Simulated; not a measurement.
**NaCl, response to strain**

Base system: NaCl in the rock salt structure (space group Fm-3m, No. 225).

```
NaCl
1.0
    0.00000     2.84777     2.84777
    2.84777     0.00000     2.84777
    2.84777     2.84777     0.00000
Na Cl
1 1
Cartesian
  0.00000   0.00000   0.00000
  2.84777   2.84777   2.84777
```

Cartesian axes are those of the cell as printed.

Strains are applied to the cell and any free atomic positions relax.

Computed with PBE (PAW, scalar-relativistic without spin-orbit coupling).

Candidates:
(a) uniaxial strain ε_zz = +1.00 %
(b) uniaxial strain ε_zz = −3.00 %
(c) uniaxial strain ε_zz = +1.50 %
(d) uniaxial strain ε_zz = +3.00 %
(e) uniaxial strain ε_zz = −0.50 %

Before the change:

The band gap is 5.00 eV.

Order them by band gap, lowest first.

(d) uniaxial strain ε_zz = +3.00 % (4.87 eV), (c) uniaxial strain ε_zz = +1.50 % (4.93 eV), (a) uniaxial strain ε_zz = +1.00 % (4.95 eV), (e) uniaxial strain ε_zz = −0.50 % (5.01 eV), (b) uniaxial strain ε_zz = −3.00 % (5.10 eV)

Stability against distortions was not tested.
